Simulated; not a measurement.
## NH3 on monolayer 1T SnS2, one in a 2x2 cell, started at the site 'over Sn at depth 1.5 Å'

Host crystal: monolayer 1T SnS2, with a band gap (PBE, scalar-relativistic without spin-orbit coupling).

The numbers are results of PBE with D3(BJ) dispersion (plane waves to 420 eV, PAW), not measurements.

Slab: 16 atoms; k 3x3x1, smearing 0.01 eV, dipole-corrected; 1 atoms held, the rest relaxed; no symmetry held; no spin, no spin-orbit, no U. At the end no host atom lies within bonding distance. In D3-corrected PBE it is, or lies within 0.03 eV of, the lowest of the starts that converged.

```json
{
  "adsorption energy against NH3(g)": "-0.14 eV",
  "gap_of_the_slab_on_its_k_mesh": "1.46 eV",
  "highest_filled_level_below_the_top_vacuum_level": "5.56 eV",
  "change_of_the_step_from_the_bottom_to_the_top_vacuum_level_against_the_clean_slab": "-1.15 eV",
  "energy_released_by_relaxation": "2.34 eV",
  "height of the binding atom over the mean of the host atoms within 0.3 Å of the top one": "2.582 Å",
  "nearest_host_atoms_of_the_binding_atom": "S at 3.36 Å, S at 3.37 Å, S at 3.37 Å",
  "largest_move_of_a_host_atom": "0.07 Å",
  "caution": "the clean host was not checked against rearrangement in a larger or rattled cell",
  "cost": "around 10 core-minutes (rough)"
}
```

A negative adsorption energy means that the adsorbate is more stable on the surface than in its reference.
